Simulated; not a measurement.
Consider SrTe in the rock salt structure (space group Fm-3m, No. 225).

```yaml
crystal:
  lattice:
    - [0.00000, 3.30333, 3.30333]
    - [3.30333, 0.00000, 3.30333]
    - [3.30333, 3.30333, 0.00000]
  atoms:
    - { symbol: Sr, position: [0.00000, 0.00000, 0.00000] }
    - { symbol: Te, position: [0.50000, 0.50000, 0.50000] }
```

Cartesian axes are those of the cell as printed.

Calculations: PBEsol, no spin-orbit coupling.

Base values:

The valence-band top at Γ is 0.00, 0.00, 0.00 eV. The pressure comes out as 0.00 GPa.

The change: uniaxial strain ε_zz = −2.00 %, all other strain components held at zero, atoms relaxed at fixed cell.

Problem. How does this affect the valence-band top at Γ?

Solution. The valence-band top at Γ (three highest levels, from the VBM) goes from 0.00, 0.00, 0.00 eV to 0.00, -0.03, -0.03 eV.

Problem. What happens to the pressure?

Solution. The pressure (mean of the normal stresses, compression positive) goes from zero to 0.80 GPa.

With Te present, leaving out spin-orbit coupling can change the band edges. The levels and masses belong to the bands next to the band gap. Whether these cells are dynamically stable was not tested.
